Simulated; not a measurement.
Consider ZnSe in the zinc blende structure (space group F-43m, No. 216; a = 5.7330 Å). Axes: x, y, z lie along the cube axes.

Level of theory: plane-wave PAW DFT at the PBE level (unnamed code 420 eV), spin-orbit coupling left out.

Modification: a free-standing slab of 7 layers (14 atoms, 2 a layer) is cut normal to [110], with 15 Å of vacuum and the in-plane cell held at bulk.

What happens to the excess energy per area of both faces?

The excess energy per area of both faces (slab less bulk energy over the cell's area: twice a surface energy) amounts to 0.63 J/m².

What does the calculation give for the gap character after the change?

The gap character comes out as direct at Γ.

Predict the new change of the spacing d12 from its bulk value of 2.027 Å.

The change of the spacing d12 from its bulk value of 2.027 Å amounts to -9.9 %.

Slab and bulk use different k-meshes, which limits the precision of the excess energy. No phonon test of stability was made. k-point labels follow each cell's own Brillouin zone.
